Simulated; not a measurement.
MoP: isotropic strain −0.98 %

Base system: MoP (space group P-6m2, No. 187; a = 3.2350 Å, c = 3.1816 Å).

Perturbation: the cell is scaled by 0.9902 in all directions; the atoms relax in the strained cell.

Calculations: r2SCAN/PAW, no SOC. Γ-centred 17×17×15 mesh, Fermi–Dirac width 0.05 eV.

Volume per atom: 14.00 Å³ (base 14.42 Å³)
Space group: P-6m2 (No. 187) (base P-6m2 (No. 187))
Shortest interatomic distance: 2.429 Å (base 2.453 Å)
Energy relative to the base (free energy F): +9.4 meV/atom
Pressure (mean of the normal stresses, compression positive): 7.3 GPa (base 0.0 GPa)
Band gap: zero (base zero)

Final structure:

```
CELL_PARAMETERS angstrom
      3.20327     0.00000     0.00000
     -1.60163     2.77411     0.00000
      0.00000     0.00000     3.15039
ATOMIC_POSITIONS crystal
  Mo 0.00000 0.00000 0.00000
  P  0.66667 0.33333 0.50000
```

No phonon test of stability was made. All final runs are without spin polarisation. An odd electron count without spin: MoP.
